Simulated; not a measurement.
Consider this model of molten Si$_{42}$O$_{42}$C$_{21}$. The frame is taken from the liquid, at a set temperature of 3300 K (mean kinetic temperature of the stretch 3325 K), run with the CHGNet potential and a short-range wall. O atoms were pushed apart under 1.9 Å during the dynamics, to hinder bonds among them. The volume is set by the preparation, not predicted. It is a model cell: composition and starting density were chosen by hand, and all elements were melted together. Levels lie close to the Fermi energy in this frame, and no moments were tried. The stretch lasted under a few ps.

```
CELL_PARAMETERS angstrom
     11.71822     0.00000     0.00000
      0.00000    11.71822     0.00000
      0.00000     0.00000    11.71822
ATOMIC_POSITIONS crystal
  Si 0.65864 0.35359 0.34957
  Si 0.17727 0.30824 0.54152
  Si 0.12324 0.32506 0.31659
  Si 0.05844 0.31673 0.78194
  Si 0.74866 0.78887 0.67295
  Si 0.88891 0.03632 0.44816
  Si 0.10531 0.06383 0.71834
  Si 0.08385 0.04520 0.34018
  Si 0.89376 0.79637 0.47145
  Si 0.51267 0.27553 0.10152
  Si 0.70280 0.40868 0.12373
  Si 0.07253 0.52143 0.80920
  Si 0.70332 0.18078 0.49562
  Si 0.79340 0.67002 0.23286
  Si 0.31525 0.13289 0.86928
  Si 0.75817 0.98984 0.06137
  Si 0.44243 0.99314 0.73638
  Si 0.60129 0.28970 0.74415
  Si 0.88068 0.97011 0.90448
  Si 0.47368 0.56585 0.86683
  Si 0.41711 0.83818 0.95275
  Si 0.71452 0.59819 0.75399
  Si 0.27397 0.59652 0.91189
  Si 0.87248 0.20655 0.04292
  Si 0.39402 0.71513 0.49938
  Si 0.51021 0.82388 0.59162
  Si 0.66276 0.07544 0.82411
  Si 0.17989 0.24559 0.04209
  Si 0.47602 0.11120 0.33502
  Si 0.19058 0.57060 0.31030
  Si 0.42295 0.17459 0.52849
  Si 0.34383 0.64317 0.15409
  Si 0.08837 0.82162 0.06668
  Si 0.74405 0.69869 0.97447
  Si 0.44451 0.35369 0.81930
  Si 0.78529 0.30993 0.88963
  Si 0.97021 0.75401 0.90067
  Si 0.08753 0.84588 0.58049
  Si 0.38866 0.90370 0.15127
  Si 0.13437 0.99614 0.11977
  Si 0.65919 0.89859 0.33400
  Si 0.47402 0.56135 0.58781
  O  0.29742 0.70675 0.01166
  O  0.09743 0.81655 0.93527
  O  0.53194 0.21283 0.64730
  O  0.29875 0.00328 0.17332
  O  0.19447 0.41844 0.40175
  O  0.79189 0.70703 0.56707
  O  0.39660 0.08224 0.64503
  O  0.40258 0.83843 0.70063
  O  0.83297 0.15932 0.50253
  O  0.58364 0.48394 0.37902
  O  0.57103 0.98553 0.28511
  O  0.83816 0.72839 0.08695
  O  0.42824 0.47000 0.72678
  O  0.03448 0.65808 0.82144
  O  0.67109 0.31980 0.00028
  O  0.91257 0.86206 0.81502
  O  0.93366 0.62067 0.20075
  O  0.70363 0.38822 0.77576
  O  0.27199 0.21409 0.53157
  O  0.04159 0.90448 0.18613
  O  0.57783 0.99502 0.74271
  O  0.17292 0.08869 0.83736
  O  0.49729 0.18815 0.21496
  O  0.33417 0.25636 0.77849
  O  0.65632 0.98914 0.96081
  O  0.27456 0.53979 0.17961
  O  0.45028 0.92205 0.04105
  O  0.16239 0.52576 0.92542
  O  0.37673 0.49295 0.94637
  O  0.61105 0.53507 0.86176
  O  0.42814 0.33203 0.48744
  O  0.61520 0.76352 0.67966
  O  0.06963 0.10730 0.17578
  O  0.19797 0.29837 0.17057
  O  0.02997 0.78098 0.45121
  O  0.06239 0.29582 0.94747
  O  0.90437 0.26649 0.30160
  O  0.96563 0.43406 0.79765
  O  0.37085 0.08233 0.39194
  O  0.03185 0.18306 0.71418
  O  0.80096 0.70415 0.36049
  O  0.54943 0.41663 0.14070
  C  0.45983 0.69732 0.18199
  C  0.79907 0.94540 0.65077
  C  0.57671 0.17875 0.42617
  C  0.52932 0.72961 0.10001
  C  0.58995 0.72751 0.00652
  C  0.95224 0.36204 0.31982
  C  0.48374 0.76905 0.27699
  C  0.00464 0.57839 0.26268
  C  0.00378 0.45287 0.28989
  C  0.91369 0.91465 0.59003
  C  0.52503 0.51109 0.45911
  C  0.39559 0.82808 0.29690
  C  0.25726 0.69439 0.34242
  C  0.41819 0.44526 0.50036
  C  0.53360 0.72405 0.91065
  C  0.78982 0.01124 0.74653
  C  0.51960 0.76635 0.39769
  C  0.28416 0.81033 0.33492
  C  0.88721 0.03944 0.04181
  C  0.42472 0.21089 0.99043
  C  0.31641 0.24137 0.01052
```

These are PBE, scalar-relativistic without spin-orbit coupling (plane waves to 420 eV, PAW) values and carry that method's errors. Sampling: the zone centre alone; Fermi-Dirac width 0.1 eV; no spin polarisation. One k-point is coarse where levels lie close to the Fermi energy, as here: forces can move by some tenths of an eV/Å on a denser mesh.

Question: What static pressure (without the ions' kinetic part) does the frame have on this sampling and cutoff?

Answer: 3.39 GPa

Question: What forces act on the atoms?

Answer: 
```
atom     Fx     Fy     Fz
----  -----  -----  -----
Si1    0.36  -0.90   0.79
Si2   -0.81   0.44  -0.17
Si3    1.51  -1.17  -1.76
Si4    1.01  -1.16   1.27
Si5    1.43   0.88  -0.76
Si6    0.74  -1.76   0.60
Si7    0.08  -0.60  -0.19
Si8   -0.42   0.99  -1.14
Si9   -3.75  -1.82   1.20
Si10   0.68   0.72   1.44
Si11  -1.10   0.23  -0.14
Si12   1.96   1.90   0.72
Si13  -2.70   3.03   1.13
Si14  -0.56  -0.61  -4.44
Si15   0.19   1.39  -1.39
Si16  -6.19  -2.53   3.21
Si17  -3.52  -2.36   0.71
Si18   1.36  -2.15  -0.68
Si19   0.34   1.58  -4.79
Si20   0.40   2.45  -1.75
Si21  -2.05  -5.94  -9.00
Si22  -1.23  -1.21   1.85
Si23   3.01   2.05  -1.25
Si24   1.38  -1.04   0.46
Si25  -0.87  -1.32  -1.91
Si26   0.23   0.61   2.64
Si27   1.26  -1.17  -0.10
Si28  -4.98   1.05   0.60
Si29  10.78   0.14  -6.99
Si30  -2.18  -2.37  -1.62
Si31  -0.72   1.04   1.94
Si32  -7.91   1.26  -4.23
Si33   0.23  -0.91   4.29
Si34   2.74   0.27   1.29
Si35  -4.13  -1.95  -0.70
Si36  -2.66   0.63  -0.62
Si37  -0.15   0.16  -0.92
Si38  -1.63   0.59  -0.64
Si39  -4.45   1.30   7.66
Si40   2.22   1.78   0.58
Si41   0.78  -1.37   0.97
Si42  -1.10  -0.03   3.20
O43    0.25  -1.77   1.99
O44   -0.39   0.55  -3.87
O45    1.71   2.25   0.29
O46   -2.30   0.52  -0.80
O47    1.06   2.25  -1.09
O48    2.47   1.56  -1.13
O49   -1.19  -0.57  -2.92
O50    1.76   3.87   0.03
O51    3.23  -1.34  -0.10
O52    4.06  -2.14  -3.63
O53   -3.10   3.30  -0.48
O54   -3.06   0.33  -0.36
O55    0.72   0.67   2.49
O56   -1.06  -1.85  -1.54
O57    0.60  -0.11   0.37
O58    1.74  -2.09   2.87
O59   -0.91   1.14  -0.40
O60    1.69  -3.02  -0.01
O61    1.29  -0.97   0.42
O62    0.23  -1.16   0.27
O63   -0.06   0.18   0.96
O64    2.29  -0.02   0.75
O65   -0.39   1.19  -1.33
O66    0.75   0.60   1.54
O67    0.39   1.78  -1.79
O68   -4.05  -5.17   2.18
O69    4.89   5.69   0.64
O70   -3.10  -1.72   0.29
O71    1.16  -0.47   0.90
O72   -0.32   0.53  -0.37
O73   -0.19   2.13  -0.86
O74   -2.51   0.38  -0.79
O75    0.70   0.37   1.82
O76   -1.99   1.34   2.52
O77    0.73  -0.30   0.51
O78    1.95  -1.21   0.07
O79    0.47   2.59   1.21
O80   -1.58  -1.58   0.10
O81   -6.78  -1.04   5.00
O82   -1.06   3.16   0.57
O83    2.04   2.24   2.80
O84    0.00  -2.38  -0.62
C85    8.77   2.11   1.55
C86    2.30  -1.30  -0.22
C87   -2.12  -0.28  -0.13
C88    2.05  -0.77  -0.17
C89    5.29  -0.51   3.29
C90   -3.25  -4.72  -2.10
C91    5.39  -4.78   3.92
C92    5.63  -5.58   2.91
C93   -0.18   2.92  -0.43
C94   -1.40   0.92  -1.85
C95   -4.82   0.05   1.16
C96   -5.67   6.65   0.14
C97    2.05   3.96   1.20
C98    2.92  -2.71  -0.19
C99   -5.89   0.56  -4.52
C100   0.19   1.75   2.59
C101   0.65   0.30  -1.60
C102  -0.63  -2.55  -0.45
C103   4.13   2.75  -2.20
C104   1.06   0.89  -0.55
C105   1.85  -1.46  -2.23
```
(forces in eV/Å)
